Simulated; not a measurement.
## O on the 1x1 (0001) surface of hexagonal WC (cut with top plane W), one in a 1x1 cell, started at the site 'hollow W-W-W'

Host crystal: hexagonal WC, a metal or without a clear band gap (PBE).

Computed with PBE (plane waves to 420 eV, PAW).

Slab: 8 atoms, 8.4 Å thick at the start under the adsorbate (thin: gaps and levels are the slab's own); k 12x12x1, smearing 0.1 eV, dipole-corrected; 3 atoms held, the rest relaxed; symmetry of the start imposed; no spin, no spin-orbit, no U, no dispersion correction. At the end it is bonded to 3 W. In PBE this state lies 0.79 eV over the lowest of the starts that converged ('over C at depth 1.4 Å').

```
Item                                                                                                                   Result
--------------------------------------------------------------------------------------  -------------------------------------
adsorption energy against ½ O2(g)                                                                                    -3.65 eV
work function of the top face                                                                                         6.39 eV
change of the work function                                                                                           1.49 eV
change of the step from the bottom to the top vacuum level, against the clean slab                                    1.46 eV
energy released by relaxation                                                                                         1.32 eV
height of the binding atom over the mean of the host atoms within 0.3 Å of the top one                                1.200 Å
nearest host atoms of the binding atom                                                  W at 2.07 Å, C at 3.14 Å, W at 4.38 Å
largest move of a host atom                                                                                            0.05 Å
cost                                                                                           around 90 core-seconds (rough)
```

A negative adsorption energy means that the adsorbate is more stable on the surface than in its reference.
